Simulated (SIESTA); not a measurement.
Input and output of a self-consistent single point for CaO (Fm-3m, 2 atoms in the cell) (SIESTA).

Computed with GGA PBEsol, numerical atomic orbitals DZP, PseudoDojo PBEsol standard norm-conserving potentials (rewritten from UPF to PSML) (SIESTA 5.4.2).

```
CELL_PARAMETERS angstrom
      0.00000     2.40500     2.40500
      2.40500     0.00000     2.40500
      2.40500     2.40500     0.00000
ATOMIC_POSITIONS crystal
  Ca 0.00000 0.00000 0.00000
  O  0.50000 0.50000 0.50000
```

Reference input (self-consistent single point, DFT, GGA PBE, numerical atomic orbitals DZP, PseudoDojo PBE standard norm-conserving potentials (rewritten from UPF to PSML)): XC.functional = GGA; XC.authors = PBE; potentials = PseudoDojo PBE standard; PAO.BasisSize = DZP; PAO.EnergyShift = 0.005 Ry; MeshCutoff = 300 Ry; kgrid.MonkhorstPack = 12 12 12; OccupationFunction = FD; ElectronicTemperature = 50 meV; MaxSCFIterations = 150; SCF.Mixer.Method = Pulay; SCF.Mixer.Weight = 0.1. This run's input differs from it in these lines:

```diff
@@ -1,2 +1,2 @@
-# files in the folder: Ca.psml O.psml (PseudoDojo PBE standard)
+# files in the folder: Ca.psml O.psml (PseudoDojo PBEsol standard)
 SystemName  CaO
@@ -23,3 +23,3 @@
 XC.functional                GGA
-XC.authors                   PBE
+XC.authors                   PBEsol
 PAO.BasisSize                DZP
```

Output, abridged:

```
        iscf     Eharris(eV)        E_KS(eV)     FreeEng(eV)     dDmax    Ef(eV) dHmax(eV)
   scf:    1    -1483.741552    -1498.911247    -1498.911247  1.419183 -9.524208 11.082125
   scf:    2    -1501.537443    -1500.296442    -1500.296442  0.172451 -9.891947  7.994606
   scf:    3    -1502.155142    -1501.826265    -1501.826265  0.432624 -6.331162  0.628322
   scf:    4    -1501.452190    -1501.713593    -1501.713593  0.179294 -6.428427  2.338360
   scf:    5    -1501.853272    -1501.842917    -1501.842917  0.152902 -6.845549  0.343626
   scf:    6    -1501.847171    -1501.846267    -1501.846267  0.024921 -6.848513  0.031535
   scf:    7    -1501.846306    -1501.846289    -1501.846289  0.003034 -6.821419  0.011338
mix: Pulay -- inversion failed, > SVD [rank/size] 4 / 5
   scf:    8    -1501.846290    -1501.846289    -1501.846289  0.000074 -6.820964  0.010279
   scf:    9    -1501.846293    -1501.846292    -1501.846292  0.000834 -6.820793  0.000100
mix: Pulay -- inversion failed, > SVD [rank/size] 4 / 5
   scf:   10    -1501.846292    -1501.846292    -1501.846292  0.000008 -6.820807  0.000003
SCF Convergence by DM+H criterion
max |DM_out - DM_in|         :     0.0000081304
max |H_out - H_in|      (eV) :     0.0000028398
SCF cycle converged after 10 iterations

Using DM_out to compute the final energy and forces

siesta: E_KS(eV) =            -1501.8463

siesta: E_KS - E_eggbox =     -1501.8463

siesta: Atomic forces (eV/Ang):
     1   -0.000000   -0.000000   -0.000000
     2   -0.000000   -0.000000   -0.000000
   Tot   -0.000000   -0.000000   -0.000000
   Max    0.000000
   Res    0.000000    sqrt( Sum f_i^2 / 3N )
   Max    0.000000    constrained

Stress tensor Voigt[x,y,z,yz,xz,xy] (kbar):      -54.12      -54.12      -54.12       -0.13       -0.13       -0.13
(Free)E + p*V (eV/cell)    -1500.9065
Target enthalpy (eV/cell)    -1501.8463

siesta: Program's energy decomposition (eV):
siesta: FreeEng =     -1501.846292

   [... lines left out ...]
siesta:    -0.033781   -0.000080   -0.000080
siesta:    -0.000080   -0.033781   -0.000080
siesta:    -0.000080   -0.000080   -0.033781

siesta: Cell volume =         27.821160 Ang**3

siesta: Pressure (static):
siesta:                Solid            Molecule  Units
siesta:           0.00036792          0.00036792  Ry/Bohr**3
siesta:           0.03378104          0.03378104  eV/Ang**3
siesta:          54.12319689         54.12319791  kBar
```

The run converged in 10 iterations. Against the reference run the pressure goes from 9.58 to 5.41 GPa and the gap on the mesh goes from 3.931 to 3.782 eV.

The starting cell has typed, rounded lattice constants, without a prior relaxation at this level. Values carry the incompleteness of an atom-centred basis. The basis of the alkali or alkaline-earth atoms may lack their empty d shell, which can raise the gap. With a pressure of about 5 GPa the cell is away from its equilibrium volume at this level.
